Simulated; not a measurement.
Start from SnO (space group Cmce, No. 64; a = 4.509 Å, b = 5.163 Å, c = 12.144 Å; an extended Sn–O network with four O neighbours around each Sn, not the common tetragonal litharge form).

Perturbation: cell and atoms relaxed at a pressure of 0.3 GPa.

Levels (PAW): r2SCAN+rVV10 (500 eV, spin-orbit coupling left out); HSE06 (420 eV, scalar-relativistic without spin-orbit coupling).

The geometry is relaxed with r2SCAN+rVV10.

- r2SCAN+rVV10 band gap: 1.60 eV

With HSE06 at the same geometry, the band gap goes up by 0.45 eV to 2.05 eV.

Single points use the geometry relaxed with r2SCAN+rVV10. Their cutoffs differ, which shifts pressures a little. The hybrid gap comes from the SCF mesh plus the semilocal run's edge points and a few special points and is an upper bound. Load acts through the strain it causes; cell and atoms are relaxed under it. No phonon test of stability was made.
